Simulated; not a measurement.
**Response to strain in CsPbCl3**

The reference is CsPbCl₃ in the cubic perovskite structure (space group Pm-3m, No. 221; a = 5.736 Å). Axes: x, y, z lie along the cube axes.

Strains are applied to the cell and any free atomic positions relax; under biaxial strain the out-of-plane vector relaxes too.

The values are results of PBE/PAW, scalar-relativistic without spin-orbit coupling, earlier PAW set, not measurements.

Notes on the quantities. energy relative to the base: free energy F.

| case | band gap | energy relative to the base | hole mass |
|---|---|---|---|
| base | 2.22 eV | 0 meV/atom | 0.22 mₑ (at R) |
| biaxial strain −4.69 %, plane normal [001], relaxed out of plane | 1.53 eV | +34 meV/atom | (withheld) |
| biaxial strain −4.77 %, plane normal [110], relaxed out of plane | (withheld) | (withheld) | – |
| biaxial strain −0.53 %, plane normal [111], relaxed out of plane | 2.19 eV | +0.2 meV/atom | 0.22 mₑ (at R) |
| uniaxial strain ε_zz = +1.05 % | 2.21 eV | +0.6 meV/atom | 0.24 mₑ along z, 0.22 mₑ across (at R) |

Fill in the withheld entries from the trend.


- biaxial strain −4.69 %, plane normal [001], relaxed out of plane, hole mass: 0.23 mₑ out of plane, 0.15 mₑ in plane (at R)
- biaxial strain −4.77 %, plane normal [110], relaxed out of plane, band gap: 1.69 eV
- biaxial strain −4.77 %, plane normal [110], relaxed out of plane, energy relative to the base: +22 meV/atom

Spin-orbit coupling, missing from the scalar runs, can matter with Pb. Masses are band curvatures over ±0.01 Å⁻¹ around the edge. Whether these cells are dynamically stable was not tested. Many cubic perovskites are stable only at high temperature; tilts and polar distortions were not tested. This is not the structure that CsPbCl3 has at room temperature and ambient pressure.
